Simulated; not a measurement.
Band-edge transport in semiconductors and insulators: CuI (F-43m) under several functionals (unnamed code without spin-orbit coupling). The PBE cell:

```cif
data_Cu4I4
_chemical_formula_sum 'Cu4 I4'
_space_group_name_H-M_alt 'F-43m'
_space_group_IT_number 216
_space_group_name_Hall 'F -4 2 3'
_cell_length_a 6.07894
_cell_length_b 6.07894
_cell_length_c 6.07894
_cell_angle_alpha 90.000
_cell_angle_beta 90.000
_cell_angle_gamma 90.000
loop_
_atom_site_label
_atom_site_type_symbol
_atom_site_symmetry_multiplicity
_atom_site_Wyckoff_symbol
_atom_site_fract_x
_atom_site_fract_y
_atom_site_fract_z
_atom_site_occupancy
Cu1 Cu 4 d 0.75000 0.75000 0.75000 1
I1 I 4 a 0.00000 0.00000 0.00000 1
```
(The calculation used a cell of 2 atoms; values per cell refer to that cell.)

```csv
Functional,cell relaxed with,volume (Å³/atom),band gap,electron conductivity mass,hole conductivity mass,"Seebeck coefficient, n-type 1e19 cm⁻³"
PBE,PBE,28.08,1.10 eV,0.166 mₑ,0.86 mₑ,-98 μV/K
PBEsol,PBEsol,26.19,1.18 eV,0.156 mₑ,0.73 mₑ,-93 μV/K
```

For the band gap, PBE gives 1.10 eV and PBEsol 1.18 eV: PBE lies 6 % below.

The PBE and PBEsol rows stand on cells whose volumes differ by 7.2 %, so the difference holds the effect of the cell as well as that of the functional.

Masses are for dilute carriers at 300 K, harmonic means over directions unless an axis is named. Seebeck coefficients are for the stated density at 300 K, with one relaxation time for all states and whether or not that doping can be reached. Spin-orbit coupling is left out; without it the gap and masses of crystals with these elements can be far off.
